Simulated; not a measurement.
## Zn(Ge,Sn)P2: SnZn₂GeP₄

A 16-atom cell of Zn(Ge,Sn)P2 started in the chalcopyrite structure, site fractions Ge 0.500, Sn 0.500, short-range order 0.00 among the nearest mixed sites of the first mixed sublattice (0 is random, a negative value favours unlike neighbours), space group P222_1 at the end, an ordered arrangement that its symmetry holds.

Level of theory: PBE (plane waves to 420 eV, PAW). No spin–orbit coupling. Its k-point mesh 4×4×2, Fermi–Dirac width 0.01 eV.

```
Quantity                                                                                        Result
--------------------------------------------------------  --------------------------------------------
volume per atom                                                                               21.86 Å³
P–Zn bonds (within 1.22 times the sum of covalent radii)  2.394 Å on average, from 2.392 to 2.396 (16)
Ge–P bonds (within 1.22 times the sum of covalent radii)   2.379 Å on average, from 2.376 to 2.382 (8)
P–Sn bonds (within 1.22 times the sum of covalent radii)   2.525 Å on average, from 2.523 to 2.527 (8)
PBE gap over the mesh and listed points off it                                                 0.84 eV
```

```yaml
crystal:
  lattice:
    - [5.59684, 0.00000, 0.00000]
    - [0.00000, 5.60361, 0.00000]
    - [0.00000, 0.00000, 11.15365]
  atoms:
    - { symbol: Zn, position: [0.00000, 0.00000, 0.00545] }
    - { symbol: Zn, position: [0.50000, 0.50000, 0.49502] }
    - { symbol: Zn, position: [0.00000, 0.50000, 0.25498] }
    - { symbol: Zn, position: [0.50000, 0.00000, 0.74455] }
    - { symbol: Ge, position: [0.00000, 0.00000, 0.49450] }
    - { symbol: Sn, position: [0.50000, 0.50000, 0.00501] }
    - { symbol: Ge, position: [0.50000, 0.00000, 0.25550] }
    - { symbol: Sn, position: [0.00000, 0.50000, 0.74499] }
    - { symbol: P, position: [0.25851, 0.23836, 0.61370] }
    - { symbol: P, position: [0.75851, 0.76164, 0.13630] }
    - { symbol: P, position: [0.75000, 0.22894, 0.87500] }
    - { symbol: P, position: [0.25000, 0.75157, 0.37500] }
    - { symbol: P, position: [0.24149, 0.23836, 0.13630] }
    - { symbol: P, position: [0.74149, 0.76164, 0.61370] }
    - { symbol: P, position: [0.75000, 0.24843, 0.37500] }
    - { symbol: P, position: [0.25000, 0.77106, 0.87500] }
```
